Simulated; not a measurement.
# Pressure series in CsSnBr3

Consider CsSnBr3 in the cubic perovskite structure (space group Pm-3m, No. 221; a = 5.828 Å).

Cell and atoms are relaxed at each pressure.

Calculations: plane-wave PAW DFT at the r2SCAN level (unnamed code 500 eV), no spin-orbit coupling.

Computed cases, in order: pressure −2 GPa; pressure −1 GPa; 0 GPa (base); pressure 0.3 GPa; pressure 0.7 GPa; pressure 1.5 GPa; pressure 3 GPa; pressure 5 GPa; pressure 7.5 GPa; pressure 10 GPa.

### Question
Between which two neighbouring cases does the band gap open or close?

### Answer
Between pressure 1.5 GPa (0.28 eV) and pressure 3 GPa (zero). The whole series: pressure −2 GPa: 1.24 eV; pressure −1 GPa: 0.92 eV; 0 GPa (base): 0.64 eV; pressure 0.3 GPa: 0.57 eV; pressure 0.7 GPa: 0.47 eV; pressure 1.5 GPa: 0.28 eV; pressure 3 GPa: zero; pressure 5 GPa: zero; pressure 7.5 GPa: zero; pressure 10 GPa: zero.

The mesh was chosen for an insulator and is coarse for the gapless case. Load acts through the strain it causes; cell and atoms are relaxed under it. Whether these cells are dynamically stable was not tested. Competing high-pressure phases were not computed. The final runs are not spin-polarised. Many cubic perovskites are stable only at high temperature; tilts and polar distortions were not tested. The small or zero gaps from 1.5 GPa up to 10 GPa can change with the level of theory, and spin-orbit coupling, left out here, would shift the pressure at which the gap closes.
